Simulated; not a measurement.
Structure of amorphous Hf$_{10}$Si$_{10}$O$_{31}$N$_{6}$ (periodic cell):

```
Hf10N6O31Si10
1.0
    9.14731     0.00000     0.00000
    0.00000     9.14731     0.00000
    0.00000     0.00000     9.14731
Hf Si O N
10 10 31 6
Cartesian
  0.40035   2.19020   3.32052
  5.20036   5.84666   8.23755
  8.70292   6.95095   7.12495
  6.02467   8.86590   1.31961
  7.20499   8.75562   4.42286
  4.54045   3.13994   3.17423
  1.11114   7.56721   4.08443
  2.87097   0.83900   1.98714
  1.79756   4.81858   2.06272
  9.08783   1.99166   0.09397
  7.17809   4.33031   1.37540
  7.04709   1.07573   7.41415
  4.22751   6.71444   3.54617
  2.94144   7.88304   6.24257
  2.88438   3.21643   8.76290
  4.60718   1.14275   5.78372
  8.62834   3.63451   6.18433
  7.02540   5.80655   5.09644
  1.87222   1.73895   6.59594
  8.70770   7.11186   1.52233
  1.45480   0.33847   3.76898
  5.73276   6.32435   4.20069
  0.62922   4.20732   3.43122
  1.29778   7.65967   6.44585
  8.15871   5.57824   1.68527
  5.33764   9.12943   4.90207
  5.76897   7.36340   0.11452
  3.76228   4.54575   9.09249
  4.39535   7.92787   2.42136
  3.63810   5.25581   2.92528
  7.92211   1.37781   4.15711
  3.83507   7.09216   7.32167
  6.60405   6.10438   6.69619
  4.96344   1.34869   2.22899
  1.37299   3.62318   0.29218
  0.74175   2.61053   5.57032
  7.86510   2.54449   7.22351
  7.25423   0.87272   9.04014
  5.47659   1.31747   7.17170
  3.23998   1.72859   0.20430
  8.79957   7.37797   9.04616
  7.50350   4.20338   5.09834
  7.65309   8.94379   6.59414
  4.65335   2.58917   5.04331
  6.56122   4.51255   9.03885
  8.16620   2.99861   1.59896
  0.02415   4.93309   6.98694
  6.06480   4.17119   2.50751
  2.72128   3.04682   7.14076
  0.79910   1.01494   1.50177
  0.92540   1.13347   7.74353
  2.58873   2.65573   2.75806
  3.05425   7.15326   4.68843
  1.16673   6.87467   2.18282
  3.04001   0.53697   6.15737
  8.31334   6.93612   4.88760
  7.61220   8.23642   2.34340
```

Methods: PBE, scalar-relativistic without spin-orbit coupling; r2SCAN, scalar-relativistic without spin-orbit coupling; HSE06, scalar-relativistic without spin-orbit coupling. Neutral PBE cell, which sets pressure and energy (the geometry was relaxed at the zone centre alone): sampling: a 2×2×2 Γ-centred mesh; Fermi-Dirac width 0.02 eV; no spin polarisation. Exact exchange is cut at the faces of this 9 Å cell, which leaves hybrid gaps a finite-size error.

It comes from a melt-quench run on a machine-learned potential (CHGNet), relaxed afterwards by DFT. O and N atoms were pushed apart during the dynamics, to hinder bonds among them. The hot cell started wider than the set density and was brought back towards it in steps. It is the lowest in DFT energy of 2 quenches. It is a model cell: composition and starting density were chosen by hand, and all elements were melted together. No dispersion term was used. Cooling ran many orders faster than in experiment, which tends to leave more defects and strain. Values belong to this one cell and scatter from quench to quench. The volume was free in the relaxation, at fixed shape.

Problem. Give the pressure and the spacing of the highest filled and lowest empty levels.

Solution. 
| Item | Result |
|---|---|
| Pressure on a 2×2×2 Γ-centred mesh | 0.01 GPa |
| Largest force and stress component on that mesh (the relaxation ran on the zone centre alone) | 0.15 eV/Å and 5.0 GPa |
| Level gap on a 2×2×2 Γ-centred mesh (PBE) | 3.45 eV |
| Level gap at the zone centre (PBE) | 3.50 eV |
| Level gap at the zone centre (r2SCAN) | 3.94 eV |
| Level gap at the zone centre (HSE06) | 4.91 eV |
| Distance between the nearest levels spread over more than a fifth of the atoms or a third of the atoms of their main element (six at least) (PBE, zone centre) | 3.58 eV |

Problem. At PBE and the zone centre, how localised are the states just below and above the Fermi level (participation number: the atoms over which a state spreads)?

Solution. The highest filled state is spread over 6.0 atoms' worth, largest on N53, with weights by element (charge in smoothed Voronoi cells) N 0.62, O 0.29, Hf 0.04. The lowest empty state is spread over 23.3 atoms' worth, largest on Hf5, with weights by element (charge in smoothed Voronoi cells) Hf 0.46, O 0.37, N 0.09.

At PBE the levels at the filled edge of the gap are localised (band-tail or defect states).

Neighbours within Hf-Hf 3.34 Å, Hf-Si 2.89 Å, Hf-O 2.68 Å, Hf-N 2.60 Å, Si-Si 2.60 Å, Si-O 1.94 Å, Si-N 2.02 Å, O-O 1.58 Å, O-N 1.64 Å, N-N 1.70 Å count as bonded. Two cations that share two anions don't count as bonded, nor two that share one unless they lie closer than Hf-Hf 3.25 Å, Hf-Si 2.81 Å, Si-Si 2.38 Å.
